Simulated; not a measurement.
Worked example: self-consistent single point of CsCdCl3 (P4mm, 5 atoms in the cell) in the unnamed code.

Method: LDA (PW92), default PAW files made with PBE (plane waves; the unnamed code).

The change in words: lattice scaled by 0.98; basis.ecutrho_ratio: default → 6. Reference geometry:
```yaml
crystal:
  lattice:
    - [5.28019, 0.00000, 0.00000]
    - [0.00000, 5.28019, 0.00000]
    - [0.00000, 0.00000, 5.28019]
  atoms:
    - { symbol: Cs, position: [0.00000, 0.00000, 0.00947] }
    - { symbol: Cd, position: [0.50000, 0.50000, 0.50000] }
    - { symbol: Cl, position: [0.00000, 0.50000, 0.50000] }
    - { symbol: Cl, position: [0.50000, 0.00000, 0.50000] }
    - { symbol: Cl, position: [0.50000, 0.50000, 0.00000] }
```

Reference input (self-consistent single point, DFT, LDA (PW92), plane waves, default PAW files made with PBE): basis.ecutwfc = 30.9 Ry; kpoints.mp_grid.grid = 5 5 5; hamiltonian.xc = lda; hamiltonian.pseudopotentials = {kind: paw} (the program's default PAW files); scf.occupations.method = fixed. This run's input differs from it in these lines:

Unnamed-code input:
```diff
@@ -2,5 +2,5 @@
   lattice:
-    - [5.28019300, 0.00000000, 0.00000000]
-    - [0.00000000, 5.28019300, 0.00000000]
-    - [0.00000000, 0.00000000, 5.28019300]
+    - [5.17458900, 0.00000000, 0.00000000]
+    - [0.00000000, 5.17458900, 0.00000000]
+    - [0.00000000, 0.00000000, 5.17458900]
   atoms:
@@ -13,2 +13,3 @@
   ecutwfc: 30.9 Ry
+  ecutrho_ratio: 6
 kpoints:
```

Output (repeated stretches shortened):

```
SCF iter   1: F=—  HF=-16762.470748 eV  |F-HF|=—  |Δ(HF+E_count)|=         —  Δρ=7.40e-3  dr2=7.13e-2  ethr=1.77e-3  ⟨swp⟩=5.0  Hψ=1994  notcnv=0  defer=34
all-band conjugate gradients solve this SCF's bands
preconditioner: auto → Resta (q_TF=auto, 2.302 Å⁻¹)
SCF iter   2: F=—  HF=-16762.450488 eV  |F-HF|=—  |Δ(HF+E_count)|=   2.03e-2  Δρ=3.35e-3  dr2=1.32e-2  ethr=1.43e-4  ⟨swp⟩=2.7  Hψ=1123  notcnv=0  defer=51
   [... lines left out ...]
SCF iter   4: F=—  HF=-16762.446708 eV  |F-HF|=—  |Δ(HF+E_count)|=   5.87e-5  Δρ=1.98e-4  dr2=5.41e-5  ethr=1.25e-6  ⟨swp⟩=2.4  Hψ=795  notcnv=0  defer=53
SCF iter   5: F=—  HF=-16762.446699 eV  |F-HF|=—  |Δ(HF+E_count)|=   9.53e-6  Δρ=5.42e-5  dr2=4.41e-6  ethr=1.08e-7  ⟨swp⟩=2.3  Hψ=944  notcnv=0  defer=22
SCF iter   6: F=—  HF=-16762.446701 eV  |F-HF|=—  |Δ(HF+E_count)|=   2.19e-6  Δρ=8.04e-6  dr2=2.07e-7  ethr=8.82e-9  ⟨swp⟩=2.4  Hψ=820  notcnv=0  defer=24
SCF iter   7: F=-16762.446701 eV  HF=-16762.446701 eV  |F-HF|=1.42e-9  |Δ(HF+E_count)|=   2.19e-8  Δρ=1.79e-6  dr2=7.71e-9  ethr=2.00e-10  ⟨swp⟩=11.3  Hψ=2874  notcnv=0
SCF 1 converged in 7 iterations: F = -16762.446701 eV  dr2 = 7.71e-9
Free energy (F): -16762.446701 eV
Internal energy: -16762.446701 eV  (E = F + TS)
E sigma→0 (E₀):  -16762.446701 eV
Fermi energy:    3.707702 eV
--- Forces (eV/Å), atoms counted from 1 ---
  atom   1  Cs    -0.00000000     0.00000000    -0.04080574
  atom   2  Cd     0.00000000     0.00000000     0.01086908
  atom   3  Cl     0.00000000     0.00000000     0.01264003
  atom   4  Cl     0.00000000     0.00000000     0.01264003
  atom   5  Cl     0.00000000     0.00000000     0.00465367
--- Stress (GPa, compression-positive) ---
       -1.392034       0.000000      -0.000000
        0.000000      -1.392034       0.000000
       -0.000000       0.000000      -1.390408
  P = ⅓ Tr σ = -1.3915 GPa (-13.915 kbar)
  The stress holds the Pulay correction. Without it, at fixed plane waves, as pw.x and ABINIT print it: P = -1.3986 GPa
```

The run converged in 7 iterations. Against the reference run the free energy goes down by 25.6 meV/atom, the pressure goes from -3.23 to -1.39 GPa, the largest force goes from 0.025 to 0.041 eV/Å and the gap on the mesh goes from 1.568 to 1.717 eV.

The starting cell comes from a database of computed structures (which also holds hypothetical and non-ambient phases and stackings), without a prior relaxation at this level. Its lattice was rescaled by up to half a per cent. One atom was moved a little off its site on purpose. For this run, on top of that: lattice scaled by 0.98. The unnamed code's pressure includes its estimate of the finite-basis (Pulay) stress.
